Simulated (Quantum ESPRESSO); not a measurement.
Worked example: self-consistent single point of MgF2 (P4_2/mnm, 6 atoms in the cell) in Quantum ESPRESSO.

Method of the run: PBE, SSSP 1.1.2 efficiency (PBE) pseudopotentials (plane waves; Quantum ESPRESSO 7.5).

```xyz
6
Lattice="4.7126 0.0000 0.0000 0.0000 4.7126 0.0000 0.0000 0.0000 3.1121" Properties=species:S:1:pos:R:3 pbc="T T T"
Mg     2.3563     2.3563     1.5560
Mg     0.0000     0.0000     0.0000
F      3.2850     3.2850     0.0000
F      1.4275     1.4275     0.0000
F      3.7838     0.9288     1.5560
F      0.9288     3.7838     1.5560
```

Reference input (self-consistent single point, DFT, PBE, plane waves, SSSP 1.1.2 efficiency (PBE) pseudopotentials): ecutwfc = 40 Ry; ecutrho = 320 Ry; occupations = smearing; smearing = gaussian; degauss = 0.0036749 Ry; potentials = {Mg: Mg.pbe-n-kjpaw_psl.0.3.0.UPF, F: f_pbe_v1.4.uspp.F.UPF}; K_POINTS = automatic 7 7 11 0 0 0; conv_thr = 1e-10 Ry. This run's input differs from it in these lines:

```diff
@@ -12,4 +12,4 @@
  ntyp = 2,
- ecutwfc = 40,
- ecutrho = 320,
+ ecutwfc = 16,
+ ecutrho = 128,
  occupations = 'smearing',
```

Log, with long lists cut:

```
     Self-consistent Calculation

     iteration #  1     ecut=    16.00 Ry     beta= 0.70

     total energy              =    -258.87210197 Ry
     estimated scf accuracy    <       0.54040134 Ry

     iteration #  2     ecut=    16.00 Ry     beta= 0.70

     total energy              =    -258.89625813 Ry
     estimated scf accuracy    <       0.07198070 Ry

     iteration #  3     ecut=    16.00 Ry     beta= 0.70

     total energy              =    -258.90798247 Ry
     estimated scf accuracy    <       0.01314585 Ry

   [... 3 blocks of this kind left out ...]

     iteration #  7     ecut=    16.00 Ry     beta= 0.70

     total energy              =    -258.91212607 Ry
     estimated scf accuracy    <          5.2E-10 Ry

     iteration #  8     ecut=    16.00 Ry     beta= 0.70
     End of self-consistent calculation

     the Fermi energy is     6.1443 ev

!    total energy              =    -258.91212608 Ry
     estimated scf accuracy    <          8.3E-11 Ry
     smearing contrib. (-TS)   =      -0.00000000 Ry
     internal energy E=F+TS    =    -258.91212608 Ry

     convergence has been achieved in   8 iterations

     Forces acting on atoms (cartesian axes, Ry/au):

     atom    1 type  1   force =     0.00000000    0.00000000    0.00000000
     atom    2 type  1   force =     0.00000000    0.00000000    0.00000000
     atom    3 type  2   force =     0.00476088    0.00476088    0.00000000
     atom    4 type  2   force =    -0.00476088   -0.00476088    0.00000000
     atom    5 type  2   force =    -0.00476088    0.00476088   -0.00000000
     atom    6 type  2   force =     0.00476088   -0.00476088   -0.00000000

     Total force =     0.013466     Total SCF correction =     0.000002

          total   stress  (Ry/bohr**3)                   (kbar)     P=    -3333.69
  -0.02272006   0.00000000   0.00000000        -3342.24        0.00        0.00
   0.00000000  -0.02272006   0.00000000            0.00    -3342.24        0.00
   0.00000000   0.00000000  -0.02254571            0.00        0.00    -3316.59

   JOB DONE.
```

The run converged in 8 iterations. Against the reference run the free energy goes up by 8.43 eV/atom, the pressure goes from -2.07 to -333.4 GPa, the largest force goes from 0.066 to 0.173 eV/Å and the gap on the mesh goes from 6.713 to 6.366 eV.

The starting cell comes from a database of computed structures (which also holds hypothetical and non-ambient phases and stackings), without a prior relaxation at this level. Its lattice was rescaled by a random factor within 2.5 % of one. At the lowered cutoff the pressure carries the error of an incomplete plane-wave basis.
